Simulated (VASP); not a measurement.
TaC: energy against the displacement of an atom

TaC (rock salt, Fm-3m, 10.804 Å³/atom and stress up to 0.06 GPa in the relaxed cell, cube axes along x, y and z) under a displacement u of the C atom at (2.211, 2.211, 2.211) Å, one of 2 in the cell, and of all its periodic images, along (1, 1, 1). LDA in VASP (plane waves, PAW), 600 eV, 18×18×18 Γ-centred mesh, Methfessel-Paxton smearing 0.10 eV; the cell and the other atoms are held.

Here q stands for square of the displacement and y for E less E0.

```
square of the displacement (Å²)  E less E0 (meV/cell)
-------------------------------  --------------------
0.0000                                            0.0
0.0004                                            2.7
0.0016                                           10.7
0.0049                                           32.3
0.0324                                              ?
```

Fit y of the 4 rows that show it with a straight line. Means: q 0.0017250, y 11.42. About the means, the sum of products is 0.097637 and the sum of squares of q is 1.4827e-5; the slope is their ratio. Least squares gives y = 0.07 + 6585·q. Residuals (row less fit): -0.07, 0.00, 0.09, -0.04; standard error 0.09 (degrees of freedom: 2). By symmetry the energy is the same for u and −u. Twice the slope is the force constant of this zone-centre displacement, 13.17 ± 0.05 eV/Å² (the ± is the fit's scatter alone; curvature within the fitted rows puts this value slightly below the limit of small u).

**Question.** What does the fit predict for y at q = 0.0324, and how far is the calculated value from it?

**Answer.** y = 0.07 + 6585 × 0.0324 = 213.42 meV/cell. The calculation gives 205.9 meV/cell, 7.52 meV/cell below the prediction (3.7 % of the range of y in the table). The row lies outside the fitted rows, so this is an extrapolation. From the scatter of the fitted rows alone, a prediction at this place has a standard error of 0.70 meV/cell, so the miss is 10.7 times that.

A polynomial of degree 2 through the 6 other runs of the series gives 204.3 there, so most of the miss is curvature that the fit leaves out. In a metal these values are sensitive to mesh and smearing; energies are taken to zero smearing, stresses follow the free energy. For TaC: the electron count is odd and the run is not spin-polarised, which forces a metal. Rows are the converged runs of the series near zero and its far end, less any whose ions stayed unrelaxed beside relaxed ones; series whose fitted rows scatter by over a few per cent of the range, as at a crossing or softening among them, aren't shown in this form. Most that stay on the fit to the last digits aren't either.
